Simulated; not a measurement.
## rutile TiO2 (1 0 0) on rutile SnO2 (1 0 1) (film strained to the substrate, started from cuts of the bulks and a machine-learned relaxation; slabs Sn10O20 and Ti12O20, which can lie off the formulas)

A periodic stack without vacuum, rutile TiO2 (1 0 0) on rutile SnO2 (1 0 1) (film strained to the substrate, started from cuts of the bulks and a machine-learned relaxation; slabs Sn10O20 and Ti12O20, which can lie off the formulas): substrate slab Sn10O20, film Ti12O20, surface cells [[0, 1], [-1, 0]] and [[0, 2], [-1, 0]], film strained by -1.9 and +4.0 %, outermost planes O/O and Ti/Ti as cut, which need not be the usual terminations and can put a slab off its formula.

The start was prepared with a machine-learned potential, and the result is one local minimum, with the in-plane cell held and forces under 0.04 eV/Å; the film can end far from its bulk form. Here the outermost oxygen plane on each side of the SnO2 slab has left its tin and joined the TiO2 film. This brings the film to the formula TiO2 and leaves the substrate short of oxygen, with bare tin planes facing the film beyond bonding distance. The heights and O–Ti contacts below still count these oxygens as the substrate's, so they describe bonds within the oxidised film and not bonding between the two slabs.

Computed with PBE (plane waves to 420 eV, PAW). Spin–orbit coupling is left out. Its k-point mesh 4×5×1, Fermi–Dirac width 0.05 eV.

| Item | Value |
|---|---|
| interface area | 28.1 Å² |
| period | 30.42 Å |
| heights between the nearest atoms of the two slabs at the two interfaces | 1.03 and 1.03 Å |
| O–Ti contacts across the interfaces within 1.22 times the sum of covalent radii | 8, mean 1.84 Å |
| spin-polarised check at this geometry | falls back to no moment |

```
CELL_PARAMETERS angstrom
      5.81185    -0.00079     0.14045
     -0.00038     4.82717     0.06983
     -0.29279    -0.38878    30.41532
ATOMIC_POSITIONS crystal
  Sn 0.12184 0.28116 0.08064
  Sn 0.62185 0.77088 0.08088
  O  0.92548 0.95322 0.10650
  O  0.86257 0.00669 0.97938
  O  0.42520 0.09760 0.10656
  O  0.36054 0.00813 0.97929
  Sn 0.44127 0.27565 0.16972
  Sn 0.94161 0.77366 0.16970
  O  0.22886 0.96754 0.19645
  O  0.15881 0.47341 0.14267
  O  0.72891 0.08109 0.19638
  O  0.65867 0.57673 0.14269
  Sn 0.74661 0.27342 0.25795
  Sn 0.24650 0.77356 0.25800
  O  0.53315 0.96670 0.28490
  O  0.45992 0.46727 0.23106
  O  0.03308 0.07978 0.28494
  O  0.95999 0.58034 0.23104
  Sn 0.05152 0.27181 0.34626
  Sn 0.55202 0.77351 0.34622
  O  0.83442 0.97088 0.37325
  O  0.76415 0.46608 0.31953
  O  0.33464 0.07412 0.37322
  O  0.26421 0.57980 0.31960
  Sn 0.37219 0.26635 0.43499
  Sn 0.87188 0.77741 0.43527
  O  0.14412 0.51290 0.53560
  O  0.06796 0.44928 0.40950
  O  0.64648 0.51309 0.53559
  O  0.56810 0.59456 0.40944
  Ti 0.63695 0.91355 0.64225
  Ti 0.13709 0.91347 0.64224
  Ti 0.89283 0.42070 0.57008
  Ti 0.39291 0.42125 0.56954
  O  0.88930 0.69233 0.61263
  O  0.38934 0.69181 0.61237
  O  0.63995 0.17202 0.59667
  O  0.14081 0.17195 0.59667
  Ti 0.62562 0.91019 0.79413
  Ti 0.12570 0.91028 0.79409
  Ti 0.88107 0.41099 0.72075
  Ti 0.38112 0.41094 0.72070
  O  0.63363 0.56659 0.68907
  O  0.13377 0.56656 0.68907
  O  0.88460 0.06911 0.67350
  O  0.38461 0.06862 0.67356
  O  0.87814 0.69522 0.76445
  O  0.37806 0.69524 0.76447
  O  0.62916 0.19536 0.75038
  O  0.12906 0.19535 0.75040
  Ti 0.61423 0.91715 0.94530
  Ti 0.11430 0.91680 0.94485
  Ti 0.86947 0.41109 0.87259
  Ti 0.36963 0.41112 0.87264
  O  0.62230 0.56675 0.84130
  O  0.12243 0.56702 0.84135
  O  0.87332 0.06490 0.82580
  O  0.37342 0.06489 0.82580
  O  0.86608 0.66879 0.91812
  O  0.36680 0.66867 0.91819
  O  0.61789 0.18856 0.90250
  O  0.11779 0.18915 0.90230
```
